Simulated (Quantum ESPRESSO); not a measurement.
**Quantum ESPRESSO run on MoWSe₄ (P-3m1, 12 atoms in the cell): self-consistent single point**

Method of the run: LDA (PZ), GBRV 1.5 ultrasoft (LDA) pseudopotentials (plane waves; Quantum ESPRESSO).

This input was run:

```fortran
&control
 calculation = 'scf',
 prefix = 'run',
 outdir = './work',
 pseudo_dir = './',
 verbosity = 'high',
 tprnfor = .true.,
 tstress = .true.,
/
&system
 ibrav = 4,
 celldm(1) = 6.279201004,
 celldm(3) = 11.39112954332,
 nat = 12,
 ntyp = 3,
 ecutwfc = 40,
 ecutrho = 320,
 occupations = 'fixed',
 nbnd = 58,
/
&electrons
 conv_thr = 1.0e-11,
/
ATOMIC_SPECIES
Mo    95.9500  mo_lda_v1.uspp.F.UPF
W    183.8400  w_lda_v1.2.uspp.F.UPF
Se    78.9710  se_lda_v1.uspp.F.UPF
ATOMIC_POSITIONS crystal
Mo    0.333333333    0.666666667    0.718190000
Mo    0.666666667    0.333333333    0.281810000
W     0.333333333    0.666666667    0.093930000
W     0.666666667    0.333333333    0.906070000
Se    0.333333333    0.666666667    0.950570000
Se    0.666666667    0.333333333    0.049430000
Se    0.333333333    0.666666667    0.326090000
Se    0.666666667    0.333333333    0.673910000
Se    0.666666667    0.333333333    0.762490000
Se    0.333333333    0.666666667    0.237510000
Se    0.666666667    0.333333333    0.138430000
Se    0.333333333    0.666666667    0.861570000
K_POINTS automatic
9 9 1  0 0 0
```

Output, abridged:

```
     G-vector sticks info
     --------------------
     sticks:   dense  smooth     PW     G-vecs:    dense   smooth      PW
     Sum         859     433    127               235709    83627   13893

     bravais-lattice index     =            4
     lattice parameter (alat)  =       6.2792  a.u.
     unit-cell volume          =    2442.3651 (a.u.)^3
     number of atoms/cell      =           12
     number of atomic types    =            3
     number of electrons       =       104.00
     number of Kohn-Sham states=           58
     kinetic-energy cutoff     =      40.0000  Ry
     charge density cutoff     =     320.0000  Ry
     scf convergence threshold =      1.0E-11
     mixing beta               =       0.7000
     number of iterations used =            8  plain     mixing
     Exchange-correlation= SLA  PZ   NOGX NOGC
                           (   1   1   0   0   0   0   0)

     crystal axes: (cart. coord. in units of alat)
               a(1) = (   1.000000   0.000000   0.000000 )
               a(2) = (  -0.500000   0.866025   0.000000 )
               a(3) = (   0.000000   0.000000  11.391130 )

     reciprocal axes: (cart. coord. in units 2 pi/alat)
               b(1) = (  1.000000  0.577350 -0.000000 )
               b(2) = (  0.000000  1.154701  0.000000 )
               b(3) = (  0.000000 -0.000000  0.087788 )

     ./mo_lda_v1.uspp.F.UPF
     Pseudo is Ultrasoft + core correction, Zval = 14.0
     Using radial grid of  889 points,  6 beta functions with:
     Q(r) pseudized with  6 coefficients,  rinner =    1.000   1.000   1.000
                                                       1.000   1.000

     ./w_lda_v1.2.uspp.F.UPF
     Pseudo is Ultrasoft + core correction, Zval = 14.0
     Using radial grid of  923 points,  8 beta functions with:
     Q(r) pseudized with  6 coefficients,  rinner =    1.350   1.350   1.350
   [... lines left out ...]
                       cart. coord. in units 2pi/alat
        k(    1) = (   0.0000000   0.0000000   0.0000000), wk =   0.0246914
        k(    2) = (   0.0000000   0.1283001   0.0000000), wk =   0.1481481
        k(    3) = (   0.0000000   0.2566001   0.0000000), wk =   0.1481481
        k(    4) = (   0.0000000   0.3849002   0.0000000), wk =   0.1481481
        k(    5) = (   0.0000000   0.5132002   0.0000000), wk =   0.1481481
        k(    6) = (   0.1111111   0.1924501   0.0000000), wk =   0.1481481
        k(    7) = (   0.1111111   0.3207501   0.0000000), wk =   0.2962963
        k(    8) = (   0.1111111   0.4490502   0.0000000), wk =   0.2962963
        k(    9) = (   0.1111111   0.5773503   0.0000000), wk =   0.1481481
        k(   10) = (   0.2222222   0.3849002   0.0000000), wk =   0.1481481
        k(   11) = (   0.2222222   0.5132002   0.0000000), wk =   0.2962963
        k(   12) = (   0.3333333   0.5773503   0.0000000), wk =   0.0493827

     Dense  grid:   235709 G-vectors     FFT dimensions: (  36,  36, 432)

     Smooth grid:    83627 G-vectors     FFT dimensions: (  25,  25, 288)

     Initial potential from superposition of free atoms

     starting charge     103.7973, renormalised to     104.0000

     negative rho (up, down):  1.244E-01 0.000E+00
     Self-consistent Calculation

     iteration #  1     ecut=    40.00 Ry     beta= 0.70
     Davidson diagonalization with overlap

---- Real-time Memory Report at c_bands before calling an iterative solver
          1486 MiB given to the printing process from OS
           291 MiB allocation reported by mallinfo(arena+hblkhd)
------------------
     ethr =  1.00E-02,  avg # of iterations =  2.0

     negative rho (up, down):  1.387E-01 0.000E+00

     total energy              =    -774.34181018 Ry
     estimated scf accuracy    <     187.76035698 Ry

     iteration #  2     ecut=    40.00 Ry     beta= 0.70
     Davidson diagonalization with overlap

---- Real-time Memory Report at c_bands before calling an iterative solver
          1679 MiB given to the printing process from OS
           333 MiB allocation reported by mallinfo(arena+hblkhd)
------------------
     ethr =  1.00E-02,  avg # of iterations = 35.2

     negative rho (up, down):  1.294E-01 0.000E+00

     total energy              =    -835.36632644 Ry
   [... lines left out ...]
     estimated scf accuracy    <    5878.65973346 Ry

   [... 31 blocks of this kind left out ...]

     iteration # 35     ecut=    40.00 Ry     beta= 0.70
     Davidson diagonalization with overlap

---- Real-time Memory Report at c_bands before calling an iterative solver
          1725 MiB given to the printing process from OS
           362 MiB allocation reported by mallinfo(arena+hblkhd)
------------------
     ethr =  1.00E-13,  avg # of iterations =  1.8

     negative rho (up, down):  1.304E-01 0.000E+00

     total energy              =    -943.50541119 Ry
     estimated scf accuracy    <          2.5E-11 Ry

     iteration # 36     ecut=    40.00 Ry     beta= 0.70
     Davidson diagonalization with overlap

---- Real-time Memory Report at c_bands before calling an iterative solver
          1725 MiB given to the printing process from OS
           362 MiB allocation reported by mallinfo(arena+hblkhd)
------------------
     ethr =  1.00E-13,  avg # of iterations =  2.2

     negative rho (up, down):  1.304E-01 0.000E+00
     End of self-consistent calculation

          k = 0.0000 0.0000 0.0000 ( 10499 PWs)   bands (ev):

   -68.9440 -68.9440 -55.7856 -55.7856 -33.1457 -33.1456 -33.0311 -33.0311
   -33.0310 -33.0310 -29.9784 -29.9784 -29.8078 -29.8078 -29.8078 -29.8078
    -9.5729  -9.5352  -9.2373  -9.2369  -8.3901  -8.3316  -8.2560  -8.2491
    -1.1322  -0.9001  -0.4131  -0.3938   2.4465   2.8026   2.8217   2.8217
     2.8238   2.8238   2.8290   2.8290   2.8291   2.8291   3.2293   3.5946
     3.7931   3.7931   3.7931   3.7931   3.9115   3.9115   3.9185   3.9185
     4.4983   4.6785   4.9279   5.1134   7.7291   7.7291   7.7291   7.7291
     7.9523   7.9524

     occupation numbers
     1.0000   1.0000   1.0000   1.0000   1.0000   1.0000   1.0000   1.0000
     1.0000   1.0000   1.0000   1.0000   1.0000   1.0000   1.0000   1.0000
     1.0000   1.0000   1.0000   1.0000   1.0000   1.0000   1.0000   1.0000
     1.0000   1.0000   1.0000   1.0000   1.0000   1.0000   1.0000   1.0000
     1.0000   1.0000   1.0000   1.0000   1.0000   1.0000   1.0000   1.0000
     1.0000   1.0000   1.0000   1.0000   1.0000   1.0000   1.0000   1.0000
     1.0000   1.0000   1.0000   1.0000   0.0000   0.0000   0.0000   0.0000
     0.0000   0.0000

          k = 0.0000 0.1283 0.0000 ( 10465 PWs)   bands (ev):

   -68.9430 -68.9430 -55.7831 -55.7831 -33.1408 -33.1407 -33.0556 -33.0555
   -33.0368 -33.0366 -29.9726 -29.9726 -29.8361 -29.8361 -29.8143 -29.8143
    -9.3971  -9.3598  -9.0763  -9.0759  -8.2987  -8.2425  -8.1678  -8.1616
    -0.9029  -0.6733  -0.2120  -0.1905   2.2127   2.2939   2.2992   2.4099
     2.4104   2.4760   2.7385   2.9200   2.9902   2.9911   2.9940   2.9971
     3.5344   3.5344   3.6223   3.6311   3.8330   3.8788   3.9965   4.1565
     4.4930   4.6307   4.8168   4.9454   7.2917   7.3103   7.3157   7.3171
     7.4965   7.6544

     occupation numbers
     1.0000   1.0000   1.0000   1.0000   1.0000   1.0000   1.0000   1.0000
     1.0000   1.0000   1.0000   1.0000   1.0000   1.0000   1.0000   1.0000
     1.0000   1.0000   1.0000   1.0000   1.0000   1.0000   1.0000   1.0000
     1.0000   1.0000   1.0000   1.0000   1.0000   1.0000   1.0000   1.0000
   [... lines left out ...]
     highest occupied, lowest unoccupied level (ev):     5.1418    6.3694
!    total energy              =    -943.50541119 Ry
   [... lines left out ...]

     Forces acting on atoms (cartesian axes, Ry/au):

     atom    1 type  1   force =     0.00000000    0.00000000    0.00013792
     atom    2 type  1   force =     0.00000000    0.00000000   -0.00013792
     atom    3 type  2   force =     0.00000000    0.00000000    0.00000569
     atom    4 type  2   force =     0.00000000    0.00000000   -0.00000569
     atom    5 type  3   force =     0.00000000    0.00000000   -0.02628483
     atom    6 type  3   force =     0.00000000    0.00000000    0.02628483
     atom    7 type  3   force =     0.00000000    0.00000000   -0.02987782
     atom    8 type  3   force =    -0.00000000   -0.00000000    0.02987782
     atom    9 type  3   force =     0.00000000    0.00000000   -0.02641894
     atom   10 type  3   force =     0.00000000    0.00000000    0.02641894
     atom   11 type  3   force =    -0.00000000   -0.00000000   -0.02625886
     atom   12 type  3   force =    -0.00000000   -0.00000000    0.02625886

     Total force =     0.077085     Total SCF correction =     0.000005

     negative rho (up, down):  1.304E-01 0.000E+00
          total   stress  (Ry/bohr**3)                   (kbar)     P=      -54.23
  -0.00036895   0.00000000   0.00000000          -54.27        0.00        0.00
   0.00000000  -0.00036895   0.00000000            0.00      -54.27        0.00
  -0.00000000  -0.00000000  -0.00036805           -0.00       -0.00      -54.14

   JOB DONE.
```

The run converged in 36 iterations.

The starting cell comes from a database of computed structures (which also holds hypothetical and non-ambient phases and stackings), without a prior relaxation at this level. Spin-orbit coupling is off. The cell holds four layers, stacked Mo–W–W–Mo, with a wide empty gap between the two Mo layers, so it is a slab rather than a bulk crystal and has no equilibrium volume to compare with. The pressure of about -5 GPa shows that the layers themselves are stretched at this level; the forces on Se likewise point towards the metal planes.

Cost on one core of a shared machine: roughly 20 min.
